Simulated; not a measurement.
**GaCuSe2: response to strain**

The parent structure is GaCuSe2 in the chalcopyrite structure (space group I-42d, No. 122; a = 5.570 Å, c = 11.075 Å). Axes: x, y, z lie along a, b, c of the conventional cell.

Strains are applied to the cell and any free atomic positions relax.

Calculations: PBEsol, no spin-orbit coupling.

```csv
uniaxial strain ε_xx (%),band gap (eV)
-3,0.26
-2.25,0.23
-1.5,?
-0.75,0.16
0,0.12
```

Task: Fit E_g = E₀ + Dε (ε in %) to the rows shown and predict the withheld row.

Result: Least squares on the printed values gives E₀ = 0.12 eV, D = -46.7 meV per % of strain (largest residual 0.00 eV); this predicts 0.19 eV, and the run gives 0.19 eV, in agreement.

Stability against distortions was not tested. The final runs are not spin-polarised. A zero or small gap of GaCuSe2 can be the functional's error rather than a property of the material.
